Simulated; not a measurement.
rock-salt WN (1 1 1) on hexagonal La2O3 (0 0 1) (film strained to the substrate, started from cuts of the bulks and a machine-learned relaxation; slabs La24O32 and N28W28, which can lie off the formulas)

A periodic stack without vacuum, rock-salt WN (1 1 1) on hexagonal La2O3 (0 0 1) (film strained to the substrate, started from cuts of the bulks and a machine-learned relaxation; slabs La24O32 and N28W28, which can lie off the formulas): substrate slab La24O32, film N28W28, surface cells [[0, -2], [2, 0]] and [[1, -3], [3, -2]], film strained by -3.2 and -3.2 %, outermost planes La/La and W/N as cut, which need not be the usual terminations and can put a slab off its formula.

The start was prepared with a machine-learned potential, and the result is one local minimum, with the in-plane cell held and forces under 0.04 eV/Å; the film can end far from its bulk form.

The numbers are results of PBE (plane waves to 420 eV, PAW), not measurements. Spin–orbit coupling is left out; the runs are not spin-polarised. Its k-point mesh 4×4×1, Fermi–Dirac width 0.05 eV.

The interface area is 53.8 Å². The period is 30.06 Å and the heights between the nearest atoms of the two slabs at the two interfaces comes out as 2.73 and 1.76 Å. The La–W contacts across the interfaces within 1.22 times the sum of covalent radii is 30, mean 3.83 Å and the La–N contacts across the interfaces within 1.22 times the sum of covalent radii is 12, mean 2.73 Å.

```xyz
112
Lattice="7.8813 -0.0002 0.0102 3.9407 6.8246 0.1064 0.5334 3.5710 30.1155" Properties=species:S:1:pos:R:3 pbc="T T T"
La     2.0851     1.6809     1.1682
La     5.8986     1.4464     1.1675
La     3.9330     5.0725     1.1251
La     7.7149     5.0589     1.2276
La     3.9887     2.7313     4.3328
La     7.8548     2.6898     4.3074
La     5.8486     6.1802     4.4134
La     9.7938     6.0488     4.3985
O      7.8613     7.2295     5.9796
O      3.9547     7.2519     5.9586
O      5.8451     3.7577     5.9214
O      1.9263     3.8669     5.9236
O      1.9954     1.6648     3.6863
O      5.9202     1.5054     3.6598
O      3.9183     5.0038     3.7263
O      7.7688     4.9674     3.7452
O      4.0500     2.7684     1.8542
O      7.8768     2.7238     1.7848
O      5.8366     6.3037     2.0037
O      9.7389     6.0125     1.9503
La     1.9357     1.5210     7.3784
La     5.8758     1.5247     7.3836
La     3.9060     4.9263     7.4382
La     7.8551     4.9322     7.4270
La     3.8952     2.6094    10.5310
La     7.8473     2.6208    10.5266
La     5.8808     6.0164    10.5748
La     9.8093     6.0141    10.5766
O      7.8124     7.1127    12.1601
O      3.9141     7.1113    12.1889
O      5.8954     3.7469    12.0942
O      1.9206     3.7333    12.0803
O      1.9296     1.4790     9.8614
O      5.8735     1.4812     9.8887
O      3.9031     4.8929     9.9166
O      7.8488     4.8960     9.8998
O      3.9032     2.6462     8.0951
O      7.8470     2.6481     8.0901
O      5.8769     6.0563     8.1224
O      9.8235     6.0633     8.1416
La     5.8700     8.2252    13.6863
La     9.8251     8.2367    13.6565
La     3.8844     4.8573    13.6097
La     7.8341     4.8233    13.6265
La     3.9351     2.5338    16.6844
La     7.8292     2.4882    16.7763
La     5.8587     5.8834    16.8230
La     9.7722     5.9475    16.8306
O      5.8863     8.1861    16.2101
O      9.8210     8.1835    16.1120
O      3.8457     4.8289    16.1531
O      7.8487     4.7833    16.1732
O      3.9039     2.5642    14.2319
O      7.8516     2.5434    14.2689
O      5.8637     5.9398    14.3583
O      9.7909     5.9555    14.3192
N      6.4172     4.7039    20.7778
N      3.8779     6.7077    21.6203
N      8.9846     7.1945    21.2053
N      5.9808     8.2021    21.2581
N      7.0021     2.2203    21.0152
N      4.3127     2.9217    20.9181
N      9.6724     4.7751    21.6762
N      0.9955     3.4205    24.2451
N      6.0940     3.9127    23.7842
N      3.3454     4.8202    23.7230
N      8.2049     5.7292    23.7092
N      5.5313     6.5693    23.6374
N     10.7775     8.5048    24.4510
N      7.9769     9.4094    24.3131
N      7.3288     7.6858    26.6767
N      4.5368     8.5999    26.5632
N      9.3390     9.4174    26.6386
N      2.7607     3.7213    26.4372
N      8.0051     4.9423    26.7428
N      5.2434     5.9479    26.7188
N     10.2538     6.7507    26.6293
N      1.7352     5.1504    28.9727
N      6.7614     6.1338    29.0578
N      3.9179     7.1100    29.0888
N      9.0541     8.0532    28.9647
N      6.3029     8.9284    29.4814
N     11.3445    10.1219    29.3564
N      4.5358     4.1063    29.4136
W      5.4205     6.4073    20.1549
W     10.5876     7.4039    19.8886
W      7.6841     8.1748    19.8383
W      0.9510     2.6869    20.1341
W      5.9037     3.2291    19.5161
W      3.1576     4.4643    20.0549
W      8.2530     5.4586    20.1903
W      7.7512     4.1435    22.4693
W      5.0344     5.0660    22.3687
W     10.1092     6.4063    22.9308
W      7.2211     7.0805    22.4130
W      4.3532     8.2547    22.9173
W      5.5786     2.2982    22.6432
W      2.9086     3.1773    22.4771
W      6.2034     8.8095    25.1508
W      7.1741     3.3661    25.5836
W      4.5239     4.2728    25.4074
W      9.6475     5.2197    25.2206
W      6.8306     6.1956    25.2856
W      4.0643     6.9719    25.2479
W      8.9345     7.8556    25.2738
W      8.4220     6.4170    28.2076
W      5.5259     7.6197    28.1280
W     10.7962     8.6881    27.9925
W      7.7680     9.5687    28.1290
W      1.2355     3.3598    27.9819
W      6.0864     4.4326    28.0008
W      3.5486     5.3227    27.8853
```
